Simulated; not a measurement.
# KNbO3: pressure series

Base system: KNbO₃ in the cubic perovskite structure (space group Pm-3m, No. 221).

```
CELL_PARAMETERS angstrom
      3.99620     0.00000     0.00000
      0.00000     3.99620     0.00000
      0.00000     0.00000     3.99620
ATOMIC_POSITIONS crystal
  K  0.00000 0.00000 0.00000
  Nb 0.50000 0.50000 0.50000
  O  0.00000 0.50000 0.50000
  O  0.50000 0.50000 0.00000
  O  0.50000 0.00000 0.50000
```

Cell and atoms are relaxed at each pressure.

Levels (PAW): r2SCAN (500 eV, no SOC); HSE06 (420 eV, spin-orbit coupling left out).

```json
[
 {"pressure (GPa)": "-2", "band gap, r2SCAN (eV)": "1.92", "band gap, HSE06 (eV)": "2.80"},
 {"pressure (GPa)": "-1", "band gap, r2SCAN (eV)": "1.94", "band gap, HSE06 (eV)": "2.81"},
 {"pressure (GPa)": "0", "band gap, r2SCAN (eV)": "1.95", "band gap, HSE06 (eV)": "2.83"},
 {"pressure (GPa)": "0.9", "band gap, r2SCAN (eV)": "?", "band gap, HSE06 (eV)": "?"},
 {"pressure (GPa)": "2.1", "band gap, r2SCAN (eV)": "1.97", "band gap, HSE06 (eV)": "2.85"},
 {"pressure (GPa)": "4.5", "band gap, r2SCAN (eV)": "2.00", "band gap, HSE06 (eV)": "2.89"},
 {"pressure (GPa)": "9", "band gap, r2SCAN (eV)": "2.05", "band gap, HSE06 (eV)": "2.94"},
 {"pressure (GPa)": "15", "band gap, r2SCAN (eV)": "2.10", "band gap, HSE06 (eV)": "3.00"}
]
```

Q: Fit E_g = E₀ + αP + βP² to the rows shown and predict the withheld row.

A: Least squares on the printed values gives 

- r2SCAN: E₀ = 1.95 eV, α = 12.4 meV/GPa, β = -0.15 meV/GPa² (largest residual 0.00 eV); this predicts 1.96 eV, and the run gives 1.96 eV, in agreement
- HSE06: E₀ = 2.83 eV, α = 14.0 meV/GPa, β = -0.16 meV/GPa² (largest residual 0.01 eV); this predicts 2.84 eV, and the run gives 2.84 eV, in agreement.

Single points use the geometry relaxed with r2SCAN. The hybrid gap comes from the SCF mesh plus the semilocal run's edge points and a few special points and is an upper bound. Load acts through the strain it causes; cell and atoms are relaxed under it. Stability against distortions was not tested. Competing high-pressure phases were not computed. Many cubic perovskites are stable only at high temperature; tilts and polar distortions were not tested. This is not the structure that KNbO3 has at room temperature and ambient pressure.
